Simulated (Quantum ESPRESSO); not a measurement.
# Worked example: self-consistent single point of YCoO3 (Pnma, 20 atoms in the cell) in Quantum ESPRESSO

Method: PBEsol, GBRV 1.5 ultrasoft (PBESOL) pseudopotentials (plane waves; Quantum ESPRESSO).

Input:

```fortran
&control
  calculation = 'scf'
  prefix = 'YCoO3'
  outdir = './tmp/'
  pseudo_dir = './'
  tprnfor = .true.
  tstress = .true.
/
&system
  ibrav = 8
  celldm(1) = 10.223435342
  celldm(2) = 1.35654210557
  celldm(3) = 0.94764186159
  nat = 20
  ntyp = 3
  ecutwfc = 50
  ecutrho = 400
  occupations = 'smearing'
  smearing = 'mp'
  degauss = 0.0073499
/
&electrons
  conv_thr = 1.0e-11
  mixing_beta = 0.7
/
ATOMIC_SPECIES
Y     88.9058  y_pbesol_v1.4.uspp.F.UPF
Co    58.9332  co_pbesol_v1.2.uspp.F.UPF
O     15.9990  o_pbesol_v1.2.uspp.F.UPF
ATOMIC_POSITIONS crystal
Y     0.930600000    0.250000000    0.018310000
Y     0.069400000    0.750000000    0.981690000
Y     0.569400000    0.750000000    0.518310000
Y     0.430600000    0.250000000    0.481690000
Co    0.000000000    0.500000000    0.500000000
Co    0.500000000    0.500000000    0.000000000
Co    0.500000000    0.000000000    0.000000000
Co    0.000000000    0.000000000    0.500000000
O     0.799520000    0.549410000    0.805930000
O     0.200480000    0.450590000    0.194070000
O     0.700480000    0.450590000    0.305930000
O     0.299520000    0.549410000    0.694070000
O     0.299520000    0.950590000    0.694070000
O     0.700480000    0.049410000    0.305930000
O     0.200480000    0.049410000    0.194070000
O     0.799520000    0.950590000    0.805930000
O     0.027840000    0.250000000    0.597550000
O     0.972160000    0.750000000    0.402450000
O     0.472160000    0.750000000    0.097550000
O     0.527840000    0.250000000    0.902450000
K_POINTS automatic
4 3 4  0 0 0
```

Output (repeated stretches shortened):

```
     G-vector sticks info
     --------------------
     sticks:   dense  smooth     PW     G-vecs:    dense   smooth      PW
     Sum        4521    2253    645               185545    65627    9995

     bravais-lattice index     =            8
     lattice parameter (alat)  =      10.2234  a.u.
     unit-cell volume          =    1373.6247 (a.u.)^3
     number of atoms/cell      =           20
     number of atomic types    =            3
     number of electrons       =       184.00
     number of Kohn-Sham states=          110
     kinetic-energy cutoff     =      50.0000  Ry
     charge density cutoff     =     400.0000  Ry
     scf convergence threshold =      1.0E-11
     mixing beta               =       0.7000
     number of iterations used =            8  plain     mixing
     Exchange-correlation= SLA  PW   PSX  PSC
                           (   1   4  10   8   0   0   0)

     crystal axes: (cart. coord. in units of alat)
               a(1) = (   1.000000   0.000000   0.000000 )
               a(2) = (   0.000000   1.356542   0.000000 )
               a(3) = (   0.000000   0.000000   0.947642 )

     reciprocal axes: (cart. coord. in units 2 pi/alat)
               b(1) = (  1.000000  0.000000  0.000000 )
               b(2) = (  0.000000  0.737168  0.000000 )
               b(3) = (  0.000000  0.000000  1.055251 )

     ./y_pbesol_v1.4.uspp.F.UPF
     Pseudo is Ultrasoft + core correction, Zval = 11.0
     Using radial grid of  885 points,  6 beta functions with:
     Q(r) pseudized with  8 coefficients,  rinner =    1.200   1.200   1.200
                                                       1.200   1.200

     ./co_pbesol_v1.2.uspp.F.UPF
     Pseudo is Ultrasoft + core correction, Zval = 17.0
     Using radial grid of  863 points,  6 beta functions with:
     Q(r) pseudized with  8 coefficients,  rinner =    1.200   1.200   1.200
   [... lines left out ...]
        13        O      tau(  13) = (   0.2995200   1.2895154   0.6577298  )
        14        O      tau(  14) = (   0.7004800   0.0670267   0.2899121  )
        15        O      tau(  15) = (   0.2004800   0.0670267   0.1839089  )
        16        O      tau(  16) = (   0.7995200   1.2895154   0.7637330  )
        17        O      tau(  17) = (   0.0278400   0.3391355   0.5662634  )
        18        O      tau(  18) = (   0.9721600   1.0174066   0.3813785  )
        19        O      tau(  19) = (   0.4721600   1.0174066   0.0924425  )
        20        O      tau(  20) = (   0.5278400   0.3391355   0.8551994  )

     number of k points=    18  Methfessel-Paxton smearing, width (Ry)=  0.0073
                       cart. coord. in units 2pi/alat
        k(    1) = (   0.0000000   0.0000000   0.0000000), wk =   0.0416667
        k(    2) = (   0.0000000   0.0000000   0.2638127), wk =   0.0833333
        k(    3) = (   0.0000000   0.0000000  -0.5276255), wk =   0.0416667
   [... 15 lines left out ...]

     Dense  grid:   185545 G-vectors     FFT dimensions: (  72,  90,  64)

     Smooth grid:    65627 G-vectors     FFT dimensions: (  48,  64,  48)

     Initial potential from superposition of free atoms

     starting charge     179.9835, renormalised to     184.0000
     Self-consistent Calculation

     iteration #  1     ecut=    50.00 Ry     beta= 0.70
     Davidson diagonalization with overlap
     ethr =  1.00E-02,  avg # of iterations =  2.0

     total energy              =   -1942.51591710 Ry
     estimated scf accuracy    <      14.85606624 Ry

     iteration #  2     ecut=    50.00 Ry     beta= 0.70
     Davidson diagonalization with overlap
     ethr =  8.07E-03,  avg # of iterations =  3.1

     total energy              =   -1943.21230397 Ry
     estimated scf accuracy    <      99.46219760 Ry

     iteration #  3     ecut=    50.00 Ry     beta= 0.70
     Davidson diagonalization with overlap
     ethr =  8.07E-03,  avg # of iterations =  2.0

     total energy              =   -1952.09357070 Ry
     estimated scf accuracy    <       0.44845333 Ry

   [... 9 blocks of this kind left out ...]

     iteration # 13     ecut=    50.00 Ry     beta= 0.70
     Davidson diagonalization with overlap
     ethr =  1.71E-13,  avg # of iterations =  2.6

     total energy              =   -1952.22307815 Ry
     estimated scf accuracy    <          3.7E-11 Ry

     iteration # 14     ecut=    50.00 Ry     beta= 0.70
     Davidson diagonalization with overlap
     ethr =  1.00E-13,  avg # of iterations =  1.2
     End of self-consistent calculation

          k = 0.0000 0.0000 0.0000 (  8193 PWs)   bands (ev):

   -81.9182 -81.9182 -81.9182 -81.9181 -45.3837 -45.3832 -45.3831 -45.3825
   -45.3442 -45.3432 -45.3427 -45.3418 -45.3137 -45.3135 -45.3129 -45.3126
   -27.8951 -27.8742 -27.8469 -27.8304  -8.9614  -8.8355  -8.7961  -8.7144
    -8.5564  -8.2808  -8.0970  -8.0706  -7.9962  -7.9927  -7.9830  -7.9017
    -6.2256  -5.0498  -4.9538  -4.7828  -4.7566  -4.5121  -4.3442  -4.3328
    -4.0846  -4.0774  -3.8632  -3.7723   5.7913   6.2819   6.5986   6.6895
     7.2900   7.4155   7.4704   7.6041   7.6606   7.7644   7.8128   7.9034
     7.9150   7.9863   8.1098   8.7726   8.7928   8.8610   8.9106   8.9914
     8.9926   9.0137   9.7830   9.8041  10.0681  10.0715  10.1601  10.3595
    10.3633  10.4573  10.5770  10.8309  11.0470  11.3243  11.3480  11.4421
    11.5164  11.5570  11.6254  11.7457  12.2082  12.3210  12.4358  12.5110
    12.7248  12.8957  13.0141  13.0963  13.4342  13.4725  13.6704  14.0401
    14.7964  15.8664  15.9629  15.9795  17.7680  17.7713  17.9262  18.1972
    18.3259  18.4613  18.6277  18.9286  19.1707  19.5507

          k = 0.0000 0.0000 0.2638 (  8210 PWs)   bands (ev):

   -81.9182 -81.9182 -81.9182 -81.9181 -45.3836 -45.3831 -45.3831 -45.3826
   -45.3440 -45.3434 -45.3426 -45.3419 -45.3137 -45.3136 -45.3129 -45.3127
   -27.8884 -27.8696 -27.8518 -27.8361  -8.8747  -8.8595  -8.7682  -8.5410
    -8.5010  -8.4187  -8.3860  -8.2269  -8.0627  -8.0295  -8.0234  -7.9122
    -5.7972  -4.8936  -4.7914  -4.7233  -4.6374  -4.6034  -4.3125  -4.2703
    -4.1584  -4.1262  -3.9566  -3.9271   5.9106   6.4722   6.4826   7.0385
     7.0994   7.4051   7.5067   7.6025   7.6278   7.6355   7.8467   7.9066
     7.9127   8.0769   8.1614   8.1649   8.3930   8.5503   8.8855   8.9499
     9.4526   9.5041   9.5939   9.7260   9.7900  10.1013  10.1525  10.2513
    10.2785  10.3089  10.4210  10.5848  10.7853  10.9211  11.0291  11.0567
    11.9394  11.9472  12.0074  12.0484  12.3876  12.4798  12.6099  12.6790
    12.7088  12.9124  12.9490  13.0461  13.6419  13.6703  13.6851  13.9686
   [... lines left out ...]
     the Fermi energy is    13.2611 ev
!    total energy              =   -1952.22307815 Ry
   [... lines left out ...]
     atom    8 type  2   force =     0.00000000    0.00000000    0.00000000
     atom    9 type  3   force =     0.00179508    0.00094908    0.00017219
     atom   10 type  3   force =    -0.00179508   -0.00094908   -0.00017219
     atom   11 type  3   force =    -0.00179508   -0.00094908    0.00017219
     atom   12 type  3   force =     0.00179508    0.00094908   -0.00017219
     atom   13 type  3   force =     0.00179508   -0.00094908   -0.00017219
     atom   14 type  3   force =    -0.00179508    0.00094908    0.00017219
     atom   15 type  3   force =    -0.00179508    0.00094908   -0.00017219
     atom   16 type  3   force =     0.00179508   -0.00094908    0.00017219
     atom   17 type  3   force =     0.00001141    0.00000000    0.00259410
     atom   18 type  3   force =    -0.00001141    0.00000000   -0.00259410
     atom   19 type  3   force =    -0.00001141    0.00000000    0.00259410
     atom   20 type  3   force =     0.00001141    0.00000000   -0.00259410

     Total force =     0.011420     Total SCF correction =     0.000001

          total   stress  (Ry/bohr**3)                   (kbar)     P=      -28.16
  -0.00017338   0.00000000   0.00000000          -25.51        0.00        0.00
   0.00000000  -0.00018646   0.00000000            0.00      -27.43        0.00
   0.00000000   0.00000000  -0.00021448            0.00        0.00      -31.55

   JOB DONE.
```

The run converged in 14 iterations.

The starting cell comes from a database of computed structures (which also holds hypothetical and non-ambient phases and stackings), without a prior relaxation at this level. Its lattice was rescaled by a random factor within 2.5 % of one.

Cost on one core of a shared machine: roughly 10 min.
